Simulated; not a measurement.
Consider SiSe2 (space group Ibam, No. 72; a = 6.615 Å, b = 11.269 Å, c = 5.933 Å; made of chains).

Method: PBE, PAW, cutoff 420 eV, no SOC.

Base values:

| Item | Value |
|---|---|
| Gap between the host's bands | 2.22 eV |
| Gap character | indirect, Σ₀–Γ (12 % along) → G₀–X (25 % along) |

Now apply this change: 1.11 holes added to each primitive cell (half the conventional cell above), a density of 5.0×10^21 cm⁻³, with a uniform compensating background at fixed cell with the atoms relaxed, and a 300 K Fermi–Dirac width.

### Question
How does this affect the Fermi level from band edge, gap between the host's bands and gap character?

### Answer
The Fermi level relative to the doped band's edge (positive inside the band; to 0.05 eV) amounts to +0.35 eV; the gap between the host's bands increases by 0.27 eV, from 2.22 eV to 2.49 eV; the gap character stays the same: indirect, from the Σ₀–Γ line to G₀–X (25 % along).

Carriers are added with a uniform compensating background; total energy and stress of such cells depend on the potential's zero and are not compared; many-body gap narrowing is missing at this level. Whether these cells are dynamically stable was not tested. No dispersion term is included, though the crystal is made of layers, chains or molecules, so its spacings can come out too wide.
